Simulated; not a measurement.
Cell and atoms of amorphous germanium telluride (Ge30Te30):

```xyz
60
Lattice="11.9899 0.0000 0.0000 0.0000 11.9899 0.0000 0.0000 0.0000 11.9899" Properties=species:S:1:pos:R:3 pbc="T T T"
Ge     4.7659     0.0189     3.3957
Ge     9.7528     6.4171     9.7356
Ge     1.3164     5.3286     3.9933
Ge     1.7342     5.4219     7.1326
Ge     7.3229    10.2734     9.5091
Ge     0.1393     8.3789     8.6238
Ge     8.1281     2.6106     6.8757
Ge     7.3989    10.8308     6.0186
Ge     3.4600     3.2581     5.7632
Ge     6.4085     5.0568    10.9017
Ge     4.9383    10.5993     8.6101
Ge     7.4453     4.7863     8.5290
Ge    10.6184    10.3184    11.9759
Ge     9.7298     4.3148     1.8258
Ge    10.7814    11.9174     7.5214
Ge     0.6652     7.6169     2.9559
Ge     0.7867     2.5128     5.6515
Ge     0.4113     1.4241     3.2265
Ge     7.9448     1.9745     0.1113
Ge     2.0906     5.1481     9.6772
Ge     1.7530     0.5012     0.0841
Ge     4.2201     6.1904    10.5373
Ge     4.3698     1.7019     9.3155
Ge     9.2264     7.0164     4.7202
Ge     5.6348     9.1977     1.1568
Ge     5.9849     3.6577     3.0085
Ge     1.3089    11.0548     4.1985
Ge     2.5071     8.9159    11.1635
Ge     9.2152    10.3738     2.9914
Ge     4.6559     8.0546     8.9060
Te    10.8312     2.8106     7.7394
Te     3.5892     7.0593     0.9471
Te    10.9902     0.9496     0.8861
Te     7.5788     8.3872    11.3539
Te     4.0805     5.3904     4.2019
Te     7.1896     8.8108     4.0860
Te     6.6906     7.1322     7.3665
Te     1.5087     0.0889     6.7087
Te     2.9991     1.8009     2.3814
Te     0.7756     4.0462     1.7353
Te     0.3670    10.8899     9.8382
Te     9.4583     0.4145     4.9693
Te     1.7962     2.4958    10.0082
Te     9.1858     9.4647     7.6466
Te     1.0317     9.8609     1.3003
Te     5.3726     1.2877     5.6422
Te     8.4972     0.6496     9.7506
Te     2.5393     8.0316     7.1575
Te     7.0257    11.8668     1.9170
Te     3.6793     9.6810     4.0903
Te    10.9876     5.7327     7.1617
Te     0.2433     6.6568    10.9894
Te    11.6440     9.0901     5.0049
Te     4.4002    10.9956    11.3046
Te     8.0622     4.3844     4.7069
Te     7.0409     5.6952     1.4675
Te     5.3304     2.7492    11.6882
Te    10.1654     7.0752     2.0551
Te     4.8000     4.0930     8.0315
Te     9.8080     3.9392    11.0055
```

Computed with PBE-D3(BJ), scalar-relativistic without spin-orbit coupling, PAW (unnamed code default set, large-core Te) (plane waves to 420 eV).

A CHGNet melt-quench gave the starting glass, which DFT then relaxed. The hot cell started wider than the set density and was brought back towards it in steps. It is the lowest in DFT energy of 4 quenches. It is a model cell: composition and starting density were chosen by hand, and all elements were melted together. The geometry includes D3(BJ) dispersion. Its density started from a set value of 5.81 and ended at 5.79 g/cm³. Cooling (nominally 42 K/ps over its main leg) ran many orders faster than in experiment, which tends to leave more defects and strain. A cell of this size samples the disorder only roughly. The volume was free in the relaxation, at fixed shape. On a 2×2×2 Γ-centred mesh force components of up to 0.18 eV/Å stay, since the relaxation ran on one k-point at (1/4, 1/4, 1/4).

Neighbours within Ge-Ge 2.85 Å, Ge-Te 3.08 Å, Te-Te 3.31 Å count as bonded.

Question: Give the coordination numbers, mean bond lengths and angles.

Answer: 
The mean coordination of Ge comes out as 3.63 (14 with 3, 13 with 4, 3 with 5), the mean coordination of Te is 2.97 (6 with 2, 19 with 3, 5 with 4) and the mean Ge-Te bond comes out as 2.801 Å (spread 0.098 Å, 85 counted). The mean Ge-Ge bond comes out as 2.620 Å (spread 0.099 Å, 12 counted), the mean Te-Te bond is 3.104 Å (spread 0.121 Å, 2 counted) and the bond angle at Ge comes out as mean 102.7°, spread 19.5°. The bond angle at Te comes out as mean 100.1°, spread 21.8°.
